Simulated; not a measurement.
Worked example: self-consistent single point of IrF3 (R3, 8 atoms in the cell) in the unnamed code.

Method: LDA (PW92), default PAW files made with PBE (plane waves; the unnamed code).

The change in words: lattice scaled by 0.98; basis.ecutwfc: 30.9 Ry → 12.5 Ry. Reference geometry:
```xyz
8
Lattice="2.4720 1.4272 4.5579 -2.4720 1.4272 4.5579 0.0000 -2.8544 4.5579" Properties=species:S:1:pos:R:3 pbc="T T T"
Ir     0.0000     0.0000     0.0500
Ir     0.0000     0.0000     6.8368
F      1.6584     0.0180     7.9763
F     -1.6584    -0.0180     5.6974
F     -0.8448     1.4272     7.9763
F      0.8448    -1.4272     5.6974
F     -0.8136    -1.4452     7.9763
F      0.8136     1.4452     5.6974
```

Reference input (self-consistent single point, DFT, LDA (PW92), plane waves, default PAW files made with PBE): basis.ecutwfc = 30.9 Ry; kpoints.mp_grid.grid = 5 5 5; hamiltonian.xc = lda; hamiltonian.pseudopotentials = {kind: paw} (the program's default PAW files); scf.occupations.method = fixed. This run's input differs from it in these lines:

Unnamed-code input:
```diff
@@ -3,5 +3,5 @@
   lattice:
-    - [2.47200700, 1.42721300, 4.55789800]
-    - [-2.47200700, 1.42721300, 4.55789800]
-    - [0.00000000, -2.85442700, 4.55789800]
+    - [2.42256700, 1.39866900, 4.46674000]
+    - [-2.42256700, 1.39866900, 4.46674000]
+    - [0.00000000, -2.79733800, 4.46674000]
   atoms:
@@ -16,3 +16,3 @@
 basis:
-  ecutwfc: 30.9 Ry
+  ecutwfc: 12.5 Ry
 kpoints:
```

The program printed (abridged):

```
SCF iter   1: F=—  HF=-27927.352136 eV  |F-HF|=—  |Δ(HF+E_count)|=         —  Δρ=4.38e-1  dr2=6.95e1  ethr=1.77e-3  ⟨swp⟩=3.8  Hψ=3168  notcnv=0  defer=111
all-band conjugate gradients solve this SCF's bands
preconditioner: auto → Resta (q_TF=auto, 2.649 Å⁻¹)
SCF iter   2: F=—  HF=-27897.300173 eV  |F-HF|=—  |Δ(HF+E_count)|=    3.01e1  Δρ=1.52e-1  dr2=7.81e0  ethr=1.77e-3  ⟨swp⟩=3.0  Hψ=2737  notcnv=0  defer=134
   [... lines left out ...]
SCF iter   5: F=—  HF=-27892.905330 eV  |F-HF|=—  |Δ(HF+E_count)|=   1.83e-3  Δρ=6.42e-4  dr2=2.84e-4  ethr=2.53e-5  ⟨swp⟩=2.3  Hψ=1606  notcnv=0  defer=137
SCF iter   6: F=—  HF=-27892.905335 eV  |F-HF|=—  |Δ(HF+E_count)|=   4.60e-6  Δρ=3.11e-4  dr2=6.22e-5  ethr=3.74e-7  ⟨swp⟩=2.0  Hψ=1667  notcnv=0  defer=80
SCF iter   7: F=—  HF=-27892.905330 eV  |F-HF|=—  |Δ(HF+E_count)|=   5.14e-6  Δρ=5.31e-5  dr2=1.45e-6  ethr=8.19e-8  ⟨swp⟩=2.3  Hψ=1604  notcnv=0  defer=68
SCF iter   8: F=-27892.905331 eV  HF=-27892.905331 eV  |F-HF|=3.88e-8  |Δ(HF+E_count)|=   8.01e-7  Δρ=1.03e-5  dr2=8.31e-8  ethr=1.32e-10  ⟨swp⟩=10.2  Hψ=4509  notcnv=0
SCF 1 converged in 8 iterations: F = -27892.905331 eV  dr2 = 8.31e-8
Free energy (F): -27892.905331 eV
Internal energy: -27892.905331 eV  (E = F + TS)
E sigma→0 (E₀):  -27892.905331 eV
Fermi energy:    10.321341 eV
--- Forces (eV/Å), atoms counted from 1 ---
  atom   1  Ir     0.00000000    -0.00000000    -2.34455617
  atom   2  Ir     0.00000000     0.00000000     0.34331787
  atom   3  F      2.45789877     3.28658005     0.36801184
  atom   4  F     -1.88715982    -4.16579794     0.29903227
  atom   5  F     -4.07521120     0.48531275     0.36801184
  atom   6  F      4.55126675     0.44857063     0.29903227
  atom   7  F      1.61731244    -3.77189280     0.36801184
  atom   8  F     -2.66410693     3.71722731     0.29903227
--- Stress (GPa, compression-positive) ---
       70.022269      -0.000000       0.000000
        0.000000      70.022269       0.000000
        0.000000       0.000000      66.533605
  P = ⅓ Tr σ = 68.8594 GPa (688.594 kbar)
  The stress holds the Pulay correction. Without it, at fixed plane waves, as pw.x and ABINIT print it: P = -926.7120 GPa
```

The run converged in 8 iterations. Against the reference run the free energy goes up by 23.7 eV/atom, the pressure goes from -7.10 to 68.86 GPa, the largest force goes from 1.594 to 4.583 eV/Å and the gap on the mesh goes from 1.036 to 1.553 eV.

The starting cell comes from a database of computed structures (which also holds hypothetical and non-ambient phases and stackings), without a prior relaxation at this level. Its lattice was rescaled by up to half a per cent. One atom was moved a little off its site on purpose. For this run, on top of that: lattice scaled by 0.98. Spin-orbit coupling is off. The moved atom alone gives forces above 1 eV/Å in the reference run; the much larger forces on F here come mainly from the small basis. The unnamed code's pressure includes its estimate of the finite-basis (Pulay) stress. Without the estimate this run gives -926.71 GPa. The cutoff of 12.5 Ry lies far below the one recommended for these files, and the basis is not converged: the rise in energy is almost wholly basis error, not the effect of the compression, and the pressure, forces and gap can't be taken as properties of compressed IrF3.
